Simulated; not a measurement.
## Response to strain in SnF4

Take SnF₄ (space group I4/mmm, No. 139; a = 4.1053 Å, c = 8.1766 Å; layered, stacked along the Cartesian z axis) as the base. Axes: x, y, z lie along a, b, c of the conventional cell.

Strains are applied to the cell and any free atomic positions relax.

Levels (PAW): PBEsol (420 eV, spin-orbit coupling left out); r2SCAN (500 eV, no SOC); HSE06 (420 eV, no spin-orbit coupling).

Band gaps by level, all at the geometries relaxed with PBEsol:

| case | PBEsol | r2SCAN | HSE06 |
|---|---|---|---|
| base | 3.29 eV | 4.13 eV | 5.57 eV |
| uniaxial strain ε_yy = +0.55 % | 3.29 eV | 4.12 eV | 5.56 eV |
| strain tensor (xx, yy, zz, yz, xz, xy) = (+1.02, +1.00, −1.07, +0.82, +0.49, +0.74) % | 3.26 eV | 4.09 eV | 5.53 eV |
| strain tensor (xx, yy, zz, yz, xz, xy) = (+0.04, −0.71, +0.89, −0.47, −1.32, +0.59) % | 3.28 eV | 4.12 eV | 5.56 eV |

Single points use the geometry relaxed with PBEsol. HSE06 gaps are upper bounds (no full band path). No phonon test of stability was made. No dispersion term is included in the PBEsol runs.
